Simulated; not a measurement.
# CdIn2Te4: band gap against strain

CdIn2Te4 (I-4, 34.475 Å³/atom and stress up to 0.01 GPa in the relaxed cell, c along z) under an equal strain ε along all three axes. PBEsol in a plane-wave DFT program (PAW, default set), 420 eV, 8×8×8 Γ-centred mesh, Fermi-Dirac smearing 0.05 eV; ions are relaxed, or left where forces stay under 0.02 eV/Å, within the symmetry of each cell. Gaps are the smallest over the k-mesh and a band path, without spin-orbit coupling; in all rows the valence edge lies at Γ and the conduction edge at Γ.

Here s stands for strain and Eg for gap.

| strain (%) | gap (eV) |
|---|---|
| -3.00 | ? |
| -2.25 | 0.749 |
| -1.50 | 0.776 |
| -0.75 | 0.792 |
| 0.00 | 0.804 |

Question: Using a straight line, estimate the missing Eg at s = -3.00 from the other rows, showing the fit.

Answer: Means: s -1.1250, Eg 0.7803. About the means, the sum of products is 0.067875 and the sum of squares of s is 2.8125; the slope is their ratio. Least squares gives Eg = 0.8074 + 0.02413·s. Residuals (row less fit): -0.0041, 0.0048, 0.0027, -0.0034; standard error 0.0054 (degrees of freedom: 2). Over these rows the gap moves by 2.4 ± 0.3 eV per unit strain, or 0.8 eV per unit of ln V. At the withheld row, Eg = 0.8074 + 0.02413 × (-3.00) = 0.7350 eV. The calculation gives 0.712 eV, 0.0230 eV below the prediction (25.0 % of the range of Eg in the table). The row lies outside the fitted rows, so this is an extrapolation. From the scatter of the fitted rows alone, a prediction at this place has a standard error of 0.0086 eV, so the miss is 2.7 times that.

The start is a measured cell from the literature; how it stands against other phases or cation orders wasn't checked. Other structures, which can take over under pressure, weren't tried. Spin-orbit coupling is left out, which can shift this property for Cd(InTe2)2. Rows are the converged runs of the series near zero and its far end; series whose fitted rows scatter by over a few per cent of the range, as at a crossing or softening among them, aren't shown in this form, nor equations of state whose B0' disagrees with the runs' pressures. Most that stay on the fit to the last digits aren't either.
